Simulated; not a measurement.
Effect of Li interstitial (started 1.58 Å from the nearest host atom) on TaC

Start from a 16-atom supercell of TaC in the rock salt structure (space group Fm-3m, No. 225; a = 4.462 Å) at its relaxed geometry.

Now apply this change: one Li atom is added in an open site, starting 1.58 Å from the nearest host atom, atoms relaxed at fixed cell, starting from a slightly rattled geometry.

The values are results of r2SCAN (PAW; 500 eV plane waves; scalar-relativistic without spin-orbit coupling), not measurements. k-mesh 7×7×7 (Γ-centred); smearing 0.05 eV (Fermi–Dirac).

* **Pressure**: 15.5 GPa (base 0.0 GPa)
* **Final site of the added atom**: 4 C at 1.93 Å and 4 Ta at 2.14 Å (cubic)

Final structure:

```yaml
crystal:
  lattice:
    - [0.00000, 4.46231, 4.46231]
    - [4.46231, 0.00000, 4.46231]
    - [4.46231, 4.46231, 0.00000]
  atoms:
    - { symbol: C, position: [0.99252, 0.99312, 0.00819] }
    - { symbol: C, position: [0.99258, 0.99314, 0.50693] }
    - { symbol: C, position: [0.99257, 0.49186, 0.00819] }
    - { symbol: C, position: [0.97961, 0.49712, 0.51207] }
    - { symbol: C, position: [0.49120, 0.99327, 0.00820] }
    - { symbol: C, position: [0.49642, 0.98031, 0.51207] }
    - { symbol: C, position: [0.49678, 0.49738, 0.99443] }
    - { symbol: C, position: [0.49675, 0.49735, 0.51235] }
    - { symbol: Ta, position: [0.25610, 0.25678, 0.27099] }
    - { symbol: Ta, position: [0.25603, 0.25678, 0.71704] }
    - { symbol: Ta, position: [0.25642, 0.70152, 0.27145] }
    - { symbol: Ta, position: [0.24588, 0.74180, 0.75660] }
    - { symbol: Ta, position: [0.70083, 0.25706, 0.27153] }
    - { symbol: Ta, position: [0.74121, 0.24645, 0.75666] }
    - { symbol: Ta, position: [0.74115, 0.74183, 0.26129] }
    - { symbol: Ta, position: [0.74111, 0.74187, 0.75663] }
    - { symbol: Li, position: [0.11678, 0.11742, 0.13332] }
```

Cost of the whole job for the changed cell (relaxation, final SCF and bands): around 60 core-minutes (rough).

In so small a cell the defect repeats every few ångströms: this is an ordered compound, not a dilute defect. The final runs are not spin-polarised. An odd electron count without spin: LiTa8C8 and TaC. The defect cell is not spin-polarised.
